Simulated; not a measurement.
The starting structures come from a database of crystals and need not be the phases stable at ambient conditions.

 Where the default PAW files enter, the runs use the earlier of the program's two default sets.

Data:

```yaml
crystal:
  lattice:
    - [6.47493, 0.00000, 0.00000]
    - [2.18794, 6.09407, 0.00000]
    - [2.14350, -3.04704, 3.72546]
  atoms:
    - { symbol: Zn, position: [0.00000, 0.00000, 0.00000] }
    - { symbol: Cu, position: [0.75000, 0.75000, 0.50000] }
    - { symbol: Cu, position: [0.25000, 0.25000, 0.50000] }
    - { symbol: Ge, position: [0.50000, 0.50000, 0.00000] }
    - { symbol: S, position: [0.12988, 0.61542, 0.48554] }
    - { symbol: S, position: [0.87012, 0.38458, 0.00000] }
    - { symbol: S, position: [0.61542, 0.12988, 0.51446] }
    - { symbol: S, position: [0.38458, 0.87012, 0.00000] }
```

Space group of this cell: I-42m. The cell is taken as given; by PBEsol its mean pressure is -0.8 GPa.

Calculation: PBEsol (plane waves, PAW).

The current runs along the normal of the first two printed vectors; no spin-orbit coupling. Scaled by the factor s: the length along the current (ions clamped). Meshes 8×8×8 and 6×6 across the current in all rows.

```tsv
s	mean pressure (GPa)	slowest mid-gap decay constant κ (1/Å)
0.97	2.0	0.061
1.00	-0.8	0.052
1.03	-3.0	?
```

Question: Take the slope of the slowest mid-gap decay constant κ against ln s from the two given rows, extrapolate to s = 1.03, and say what the run there gives.

Answer: Slope = (0.061 − 0.052) / ln 0.97 = -0.295 1/Å. The line gives 0.052 + (-0.295) × ln 1.03 = 0.043 1/Å. The run gives 0.037 1/Å, which lies under the line.
